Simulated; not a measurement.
**A self-consistent single point of NaH₄CNO₂ (P2_1/c, 36 atoms in the cell) with the unnamed code**

Method of the run: PBEsol, default PAW files made with PBE (plane waves; the unnamed code).

The input file:

Unnamed-code input:
```yaml
# NaH4CNO2
crystal:
  lattice:
    - [6.120128, 0.000000, 0.000000]
    - [0.000000, 10.730356, 0.000000]
    - [-1.480890, 0.000000, 6.414438]
  atoms:
    - { symbol: C, position: [0.295000, 0.835000, 0.640000] }
    - { symbol: C, position: [0.705000, 0.335000, 0.860000] }
    - { symbol: C, position: [0.705000, 0.165000, 0.360000] }
    - { symbol: C, position: [0.295000, 0.665000, 0.140000] }
    - { symbol: O, position: [0.755000, 0.700000, 0.675000] }
    - { symbol: O, position: [0.245000, 0.200000, 0.825000] }
    - { symbol: O, position: [0.245000, 0.300000, 0.325000] }
    - { symbol: O, position: [0.755000, 0.800000, 0.175000] }
    - { symbol: H, position: [0.170000, 0.560000, 0.780000] }
    - { symbol: H, position: [0.830000, 0.060000, 0.720000] }
    - { symbol: H, position: [0.830000, 0.440000, 0.220000] }
    - { symbol: H, position: [0.170000, 0.940000, 0.280000] }
    - { symbol: H, position: [0.680000, 0.760000, 0.770000] }
    - { symbol: H, position: [0.320000, 0.260000, 0.730000] }
    - { symbol: H, position: [0.320000, 0.240000, 0.230000] }
    - { symbol: H, position: [0.680000, 0.740000, 0.270000] }
    - { symbol: N, position: [0.365000, 0.920000, 0.720000] }
    - { symbol: N, position: [0.635000, 0.420000, 0.780000] }
    - { symbol: N, position: [0.635000, 0.080000, 0.280000] }
    - { symbol: N, position: [0.365000, 0.580000, 0.220000] }
    - { symbol: H, position: [0.330000, 0.490000, 0.720000] }
    - { symbol: H, position: [0.670000, 0.990000, 0.780000] }
    - { symbol: H, position: [0.670000, 0.510000, 0.280000] }
    - { symbol: H, position: [0.330000, 0.010000, 0.220000] }
    - { symbol: O, position: [0.200000, 0.520000, 0.680000] }
    - { symbol: O, position: [0.800000, 0.020000, 0.820000] }
    - { symbol: O, position: [0.800000, 0.480000, 0.320000] }
    - { symbol: O, position: [0.200000, 0.980000, 0.180000] }
    - { symbol: H, position: [0.780000, 0.780000, 0.570000] }
    - { symbol: H, position: [0.220000, 0.280000, 0.930000] }
    - { symbol: H, position: [0.220000, 0.220000, 0.430000] }
    - { symbol: H, position: [0.780000, 0.720000, 0.070000] }
    - { symbol: Na, position: [0.000000, 0.830000, 0.945000] }
    - { symbol: Na, position: [0.000000, 0.330000, 0.555000] }
    - { symbol: Na, position: [0.000000, 0.170000, 0.055000] }
    - { symbol: Na, position: [0.000000, 0.670000, 0.445000] }
kpoints:
  mp_grid: { grid: [3, 2, 3] }
hamiltonian:
  xc: pbesol
  pseudopotentials: { kind: paw }
scf:
  occupations: { method: cold, width: 0.2 }
output:
  forces: true
  eigenvalues: true
  stress: true
```

Log, with long lists cut:

```
WARN basis.ecutwfc = 420 eV, the default
WARN dft: RAYON_NUM_THREADS=1 ignored (pool sized by the plan → 1); use --threads N
Pseudopotentials: kind: paw
Pseudopotential: C, paw, valence charge 4
Pseudopotential: O, paw, valence charge 6
Pseudopotential: H, paw, valence charge 1
Pseudopotential: N, paw, valence charge 5
Pseudopotential: Na, paw, valence charge 9
Crystal: 36 atoms, lattice volume = 421.244 Å³
Basis set: ecut = 420 eV, 8213 PW (Γ), exchange–correlation on 90×144×90 points (8 copies of the dense FFT grid, shifted against one another)
Bands: 104, of which v1, the nominal top of the filled ones, is band 68 counted from 1 (67 counted from 0)
Symmetry: 4 space group operations
Space group: P21/c (ITA 14), of the structure as read, at distance tolerance 7.5e-5 Å
k-points: 10 of 18
PAW frozen core: C, regenerated for the run's functional, and the local potential with it
PAW frozen core: O, regenerated for the run's functional, and the local potential with it
PAW frozen core: N, regenerated for the run's functional, and the local potential with it
PAW frozen core: Na, regenerated for the run's functional, and the local potential with it
Initial density: superposition of atomic densities (neutral atoms: chi_scale 0, normalization atom), corrected by the library's trained network
Initial wavefunctions: pseudopotential atomic-orbital guess
Eigensolver: davidson
Functional: x = pbesol(κ = 0.804, μ = 0.12345679012345678), c = pbesol(β = 0.046)
SCF iter   1: F=—  HF=-13132.962035 eV  |F-HF|=—  |Δ(HF+E_count)|=         —  Δρ=8.64e-3  dr2=3.03e-1  ethr=1.77e-3  ⟨swp⟩=6.5  Hψ=4585  notcnv=0  defer=52
all-band conjugate gradients solve this SCF's bands
preconditioner: auto → Resta (q_TF=auto, 2.260 Å⁻¹)
SCF iter   2: F=—  HF=-13132.890084 eV  |F-HF|=—  |Δ(HF+E_count)|=   7.20e-2  S|Δr|=    0.00e0  Δρ=3.68e-3  dr2=4.63e-2  ethr=2.23e-4  ⟨swp⟩=2.0  Hψ=1640  notcnv=0  defer=57
SCF iter   3: F=—  HF=-13132.885218 eV  |F-HF|=—  |Δ(HF+E_count)|=   4.87e-3  S|Δr|=    0.00e0  Δρ=1.36e-3  dr2=8.17e-3  ethr=3.41e-5  ⟨swp⟩=2.0  Hψ=1169  notcnv=0  defer=57
SCF iter   4: F=—  HF=-13132.887740 eV  |F-HF|=—  |Δ(HF+E_count)|=   2.52e-3  S|Δr|=    0.00e0  Δρ=6.73e-4  dr2=2.01e-3  ethr=6.01e-6  ⟨swp⟩=3.0  Hψ=1384  notcnv=0  defer=57
SCF iter   5: F=—  HF=-13132.887950 eV  |F-HF|=—  |Δ(HF+E_count)|=   2.10e-4  S|Δr|=    0.00e0  Δρ=1.86e-4  dr2=1.93e-4  ethr=1.48e-6  ⟨swp⟩=2.0  Hψ=1129  notcnv=0  defer=57
SCF iter   6: F=—  HF=-13132.888081 eV  |F-HF|=—  |Δ(HF+E_count)|=   1.30e-4  S|Δr|=    0.00e0  Δρ=8.34e-5  dr2=2.59e-5  ethr=1.42e-7  ⟨swp⟩=2.0  Hψ=1209  notcnv=0  defer=57
SCF iter   7: F=—  HF=-13132.888377 eV  |F-HF|=—  |Δ(HF+E_count)|=   2.96e-4  S|Δr|=    0.00e0  Δρ=3.35e-5  dr2=3.88e-6  ethr=1.90e-8  ⟨swp⟩=2.0  Hψ=1258  notcnv=0  defer=61
SCF iter   8: F=—  HF=-13132.888380 eV  |F-HF|=—  |Δ(HF+E_count)|=   3.45e-6  S|Δr|=    0.00e0  Δρ=7.96e-6  dr2=2.79e-7  ethr=2.85e-9  ⟨swp⟩=3.0  Hψ=1700  notcnv=0  defer=61
SCF iter   9: F=-13132.888380 eV  HF=-13132.888380 eV  |F-HF|=5.17e-8  |Δ(HF+E_count)|=   4.21e-7  S|Δr|=    0.00e0  Δρ=2.49e-6  dr2=2.74e-8  ethr=7.35e-11  ⟨swp⟩=13.7  Hψ=5962  notcnv=0
SCF 1 converged in 9 iterations: F = -13132.888380 eV  dr2 = 2.74e-8
SCF converged after 9 iterations
Stability not checked (fill_not_monotonic)
Free energy (F): -13132.888380 eV
Harris-Foulkes:  -13132.888380 eV  (|F-HF|=5.17e-8)
Internal energy: -13132.888380 eV  (E = F + TS)
E sigma→0 (E₀):  -13132.888380 eV
Fermi energy:    1.052859 eV
Step filling:    the computed levels leave a gap of 3.2344 eV = 16.2 smearing widths
--- Per-component energies (eV) ---
  E_band       = -1750.934741
  E_kinetic    = 2983.270453
  E_local      = -12732.462124  (includes V_loc(G=0)·N_el)
  E_nonlocal   = 1201.503370
  E_hartree    = 4506.746705
  E_xc         = -1288.850679
  E_vxc        = -1646.290572  (∫ρ·V_xc dr)
  E_paw        = -3124.780504  (= ΣΔE_a)
  E_vpaw       = -570.447181  (= ΣTr[D̂ρ^β])
  E_aug_tail   = -0.000649  (compensation charges beyond the density's cutoff)
  E_ewald      = -4679.012827
  E_core_change = 0.697876  (= ΣΔE_core)
  E_smearing   = 0.000000  (= −TS)
  E_closure    = -0.000000  (closes the sum)
  Σ components = -13132.888380   (vs F -13132.888380, Δ=0.00e0)
--- Forces (eV/Å), atoms counted from 1 ---
  atom   1  C     -4.07772421    -9.62440655    -5.58894331
  atom   2  C      4.07772421    -9.62440655     5.58894331
  atom   3  C      4.07772421     9.62440655     5.58894331
  atom   4  C     -4.07772421     9.62440655    -5.58894331
  atom   5  O      0.11254547     5.45834029    -0.63138918
  atom   6  O     -0.11254547     5.45834029     0.63138918
   [... 25 lines left out ...]
  atom  32  H     -1.42361154     2.72688073     2.48452989
  atom  33  Na     1.43129060     0.67463510     0.12487674
  atom  34  Na    -1.43129060     0.67463510    -0.12487674
  atom  35  Na    -1.43129060    -0.67463510    -0.12487674
  atom  36  Na     1.43129060    -0.67463510     0.12487674
  max |Σ_I F_I| component: 1.33e-15 eV/Å
--- Stress (GPa, compression-positive) ---
       11.848812       0.000000       4.731827
        0.000000      12.812904       0.000000
        4.731827       0.000000      10.094436
  P = ⅓ Tr σ = 11.5854 GPa (115.854 kbar)
  The stress holds the Pulay correction. Without it, at fixed plane waves, as pw.x and ABINIT print it: P = 11.0858 GPa
--- Band table (eV; the first three rows and the last of 10) ---
  k-point 0: bands = ["-50.2235", "-50.2231", "-50.2226", "-50.2222", "-22.4416", "-22.4384", "-22.4152", "-22.4039", "-22.3905", "-22.3828", "-22.3580", "-22.3437", "-22.2945", "-22.2932", "-22.2599", "-22.2589", "-21.6084", "-21.5959", "-21.5764", [...]
  k-point 1: bands = ["-50.2233", "-50.2229", "-50.2228", "-50.2224", "-22.4372", "-22.4306", "-22.4259", "-22.4136", "-22.3820", "-22.3680", "-22.3655", "-22.3509", "-22.2949", "-22.2942", "-22.2594", "-22.2589", "-21.6028", "-21.5964", "-21.5787", [...]
  k-point 2: bands = ["-50.2233", "-50.2233", "-50.2223", "-50.2223", "-22.4403", "-22.4403", "-22.4090", "-22.4090", "-22.3883", "-22.3883", "-22.3494", "-22.3494", "-22.2941", "-22.2941", "-22.2594", "-22.2594", "-21.6023", "-21.6023", "-21.5762", [...]
  k-point 9: bands = ["-50.2231", "-50.2231", "-50.2225", "-50.2225", "-22.4344", "-22.4344", "-22.4202", "-22.4202", "-22.3762", "-22.3762", "-22.3562", "-22.3562", "-22.2946", "-22.2946", "-22.2592", "-22.2592", "-21.6005", "-21.6005", "-21.5771", [...]
```

The run converged in 9 iterations.

The starting cell comes from a database of published, mostly measured structures (it also holds non-ambient and calculated ones), without a prior relaxation at this level. Its lattice was rescaled by a random factor within 2.5 % of one. Forces reach about 12 eV/Å, as the unrelaxed C–N bonds and half of the O–H bonds are too short. The other O–H bonds, in the second kind of water molecule, are too long. These distorted bonds also affect the pressure of about 12 GPa, which therefore doesn't tell how far the cell is from its equilibrium volume. The unnamed code's pressure includes its estimate of the finite-basis (Pulay) stress.

Cost on one core of a shared machine: roughly 40 s.
